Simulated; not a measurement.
## A computed series for MoSe2: element substitutions

Take MoSe2 in the 2H-MoS2 type structure (space group P6_3/mmc, No. 194; a = 3.277 Å, c = 12.731 Å; layered, stacked along the Cartesian z axis) as the base.

Each row replaces one element on all its sites; cell and atoms are relaxed.

The values are results of DFT with PBE-D3(BJ), PAW potentials and a 420 eV plane-wave cutoff, no spin-orbit coupling, earlier PAW set, not measurements.

Task: Only one of these has no band gap. Which?
A) Mo → Re
B) Se → Te
C) Mo → W

Result: A, Mo → Re. Computed: Se → Te: 0.60 eV; Mo → W: 0.87 eV; Mo → Re: zero

Spin-orbit coupling, missing from the scalar runs, can matter with Te and W. Whether these cells are dynamically stable was not tested. As relaxed here, ReSe2 is a hypothetical phase, not in the database extracts checked. All final runs are without spin polarisation. ReSe2 has a high density of states at the Fermi level and may be magnetic at this level. The D3 term's C6 switches between coordination references near this geometry, which can add small steps to energies.
